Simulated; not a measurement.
The reference is GaN in the zinc blende structure (space group F-43m, No. 216; a = 4.5485 Å). Axes: x, y, z lie along the cube axes.

Level of theory: Kohn–Sham DFT with the PBE functional, run with PAW and 420 eV plane waves, without spin-orbit coupling.

The change: a pure shear with ε_xy = ε_yx = 0.0057; the atoms relax in the strained cell.

Predict the stress tensor and what it implies for the stiffness.

Stress of the strained cell less that of the base (GPa, compression positive):
```
   0.01   -1.66    0.00
  -1.66    0.01    0.00
   0.00    0.00    0.00
```

Then −Δσ/γ with γ = 2ε = 0.0114 gives relaxed-ion elastic constants: C66 ≈ 145 GPa.

Whether these cells are dynamically stable was not tested. This is not the structure that GaN has at room temperature and ambient pressure.
